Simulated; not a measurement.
Take HgS in the zinc blende structure (space group F-43m, No. 216) as the base.

```yaml
crystal:
  lattice:
    - [0.00000, 2.99578, 2.99578]
    - [2.99578, 0.00000, 2.99578]
    - [2.99578, 2.99578, 0.00000]
  atoms:
    - { symbol: S, position: [0.75000, 0.75000, 0.75000] }
    - { symbol: Hg, position: [0.00000, 0.00000, 0.00000] }
```

Cartesian axes are those of the cell as printed.

Calculations: PBE (PAW, no spin-orbit coupling).

Strains are applied to the cell and any free atomic positions relax; under biaxial strain the out-of-plane vector relaxes too.

One change was made to it. Results:

```json
[
 {"quantity": "energy relative to the base (free energy F)", "base": "0 meV/atom", "after": "0.0 meV/atom"},
 {"quantity": "shortest interatomic distance", "base": "259.4 pm", "after": "259.3 pm"},
 {"quantity": "pressure (mean of the normal stresses, compression positive)", "base": "0.0 GPa", "after": "0.1 GPa"}
]
```

Question: Name the change that was made.
A. biaxial strain −2.03 %, plane normal [001], relaxed out of plane
B. uniaxial strain ε_xx = −0.13 %
C. biaxial strain +2.07 %, plane normal [001], relaxed out of plane

Answer: B, uniaxial strain ε_xx = −0.13 %. For comparison, the energy relative to the base in the other runs: biaxial strain +2.07 %, plane normal [001], relaxed out of plane gives +2.8 meV/atom; biaxial strain −2.03 %, plane normal [001], relaxed out of plane gives +2.9 meV/atom.

The mesh was chosen for an insulator and is coarse for the gapless case. Whether these cells are dynamically stable was not tested. All final runs are without spin polarisation.
